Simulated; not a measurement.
Consider the following.

Host crystal: wurtzite GaN, with a band gap (PBE, scalar-relativistic without spin-orbit coupling).

End structure of Li on the 1x1 (10-10) surface of wurtzite GaN (cut with top plane Ga + N), one in a 2x1 cell, started at the site 'bridge Ga-Ga-Ga-N-N-N (span 3.3 Å)':

```xyz
33
Lattice="6.4370 0.0000 0.0000 0.0000 5.2431 0.0000 0.0000 0.0000 28.5000" Properties=species:S:1:pos:R:3 pbc="T T T"
Ga     1.6092     5.3905     9.8846
Ga     4.8277     5.3905     9.8846
N      1.6092     1.9573     9.6229
N      4.8277     1.9573     9.6229
Ga     0.0000     2.5832    10.4285
Ga     3.2185     2.5832    10.4285
N      0.0000     4.5528    10.5107
N      3.2185     4.5528    10.5107
Ga     0.0000     5.2433    12.4420
Ga     3.2185     5.2433    12.4420
N      0.0000     1.9626    12.3899
N      3.2185     1.9626    12.3899
Ga     1.6092     2.5945    13.2937
Ga     4.8277     2.5945    13.2937
N      1.6092     4.5739    13.3201
N      4.8277     4.5739    13.3201
Ga     1.6362     5.2228    15.1969
Ga     4.8007     5.2228    15.1969
N      1.6294     1.9547    15.1785
N      4.8076     1.9547    15.1785
Ga     0.0000     2.6051    16.0344
Ga     3.2185     2.6151    16.1225
N      0.0000     4.5693    16.0466
N      3.2185     4.5880    16.1825
Ga     0.0000     5.2138    17.8910
Ga     3.2185     5.2063    18.1607
N      0.0000     1.9338    17.8999
N      3.2185     1.9502    18.0617
Ga     1.5666     2.7018    18.7792
Ga     4.8704     2.7018    18.7792
N      1.5376     4.5934    18.9495
N      4.8994     4.5934    18.9495
Li     0.0000     4.6927    20.3034
```

Model: 33-atom slab, 9.3 Å thick at the start under the adsorbate (thin: gaps and levels are the slab's own), 3x4x1 mesh, Fermi-Dirac 0.01 eV, dipole correction, 16 atoms held, the rest relaxed; held to the start's symmetry, so lower structures may exist; spin-polarised, ending with about 0.8 μB a cell, a value that depends on the mesh; orders that need a larger cell were not tried, no spin-orbit, no U, no dispersion correction. The slab shows no gap over 0.04 eV on its mesh. At the end it is bonded to Ga + 2 N. In PBE this state lies 0.06 eV over the lowest of the starts that converged ('hollow Ga-Ga-N-N').

A negative adsorption energy means that the adsorbate is more stable on the surface than in its reference.

Question: What is the computed adsorption energy against an atom of bcc Li (PBE run with an electronic-structure code)?

Answer: -0.54 eV

Question: What is the computed work function of the top face (PBE)?

Answer: 2.69 eV

Question: Give the change of the step from the bottom to the top vacuum level, against the clean slab at the level PBE.

Answer: -1.46 eV
